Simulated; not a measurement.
# Hypothetical Fmmm Ga under a change: uniaxial strain ε_xx = −4.30 %

Start from Ga (space group Fmmm, No. 69; a = 2.8251 Å, b = 4.9929 Å, c = 10.3211 Å; a hypothetical phase, not in the database extracts checked; relaxed with 0.1 eV smearing). Axes: x, y, z lie along a, b, c of the conventional cell.

Now apply this change: uniaxial strain ε_xx = −4.30 %, all other strain components held at zero, atoms relaxed at fixed cell.

Level of theory: PBE-D3(BJ)/PAW, scalar-relativistic without spin-orbit coupling. Settings: 24×24×24 k-points, 0.1 eV Fermi–Dirac smearing.

- Space group: Fmmm (No. 69) (base Fmmm (No. 69))
- Shortest interatomic distance: 2.652 Å (base 2.671 Å)
- Energy relative to the base (free energy F): +9.0 meV/atom
- Pressure (mean of the normal stresses, compression positive): 2.7 GPa (base 0.0 GPa)
- Band gap: zero (base zero)
- Stress (xx, yy, zz, yz, xz, xy; compression positive): (4.2, 2.4, 1.5, 0.0, 0.0, 0.0) GPa

Cost of the whole job for the changed cell (relaxation, final SCF and bands): very roughly 3 core-minutes.

Whether these cells are dynamically stable was not tested. The base started in Cmce and relaxed to Fmmm at this level.
